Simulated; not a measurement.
# SrVO3, response to strain

Take SrVO₃ in the cubic perovskite structure (space group Pm-3m, No. 221; a = 3.858 Å) as the base. Axes: x, y, z lie along the cube axes.

Strains are applied to the cell and any free atomic positions relax; under biaxial strain the out-of-plane vector relaxes too.

Computed with Kohn–Sham DFT with the PBE functional, run with PAW and 420 eV plane waves, no SOC, earlier PAW set.

Notes on the quantities. energy relative to the base: free energy F; pressure: mean of the normal stresses, compression positive.

```json
[
 {"change": "base", "energy relative to the base": "0 meV/atom", "pressure": "0.0 GPa", "volume per atom": "11.49 Å³"},
 {"change": "biaxial strain −2.53 %, plane normal [001], relaxed out of plane", "energy relative to the base": "…", "pressure": "…", "volume per atom": "…"},
 {"change": "uniaxial strain ε_yy = −4.40 %", "energy relative to the base": "+26 meV/atom", "pressure": "9.7 GPa", "volume per atom": "10.98 Å³"},
 {"change": "uniaxial strain ε_zz = −5.39 %", "energy relative to the base": "+41 meV/atom", "pressure": "12.4 GPa", "volume per atom": "10.87 Å³"},
 {"change": "uniaxial strain ε_zz = +5.14 %", "energy relative to the base": "+25 meV/atom", "pressure": "-7.5 GPa", "volume per atom": "12.08 Å³"},
 {"change": "tensor shear ε_yz = +3.74 %", "energy relative to the base": "+23 meV/atom", "pressure": "0.5 GPa", "volume per atom": "11.47 Å³"},
 {"change": "tensor shear ε_xy = −1.73 %", "energy relative to the base": "+5.0 meV/atom", "pressure": "0.1 GPa", "volume per atom": "11.48 Å³"},
 {"change": "tensor shear ε_yz = −0.62 %", "energy relative to the base": "+0.6 meV/atom", "pressure": "0.0 GPa", "volume per atom": "11.49 Å³"}
]
```

### Question
What belongs in the blanks?

### Answer

- biaxial strain −2.53 %, plane normal [001], relaxed out of plane, energy relative to the base: +18 meV/atom
- biaxial strain −2.53 %, plane normal [001], relaxed out of plane, pressure: 6.8 GPa
- biaxial strain −2.53 %, plane normal [001], relaxed out of plane, volume per atom: 11.13 Å³

Without a gap, meshes like the base's 12×12×12 leave anisotropic stresses uncertain by several tenths of a GPa, and small strain energies with them. Stability against distortions was not tested. Starting moments died away, wholly or in part, for the base; another magnetic solution may exist. No Hubbard U is applied, and correlation can decide whether such a compound is a metal. The final runs are not spin-polarised. An odd electron count without spin: SrVO3.
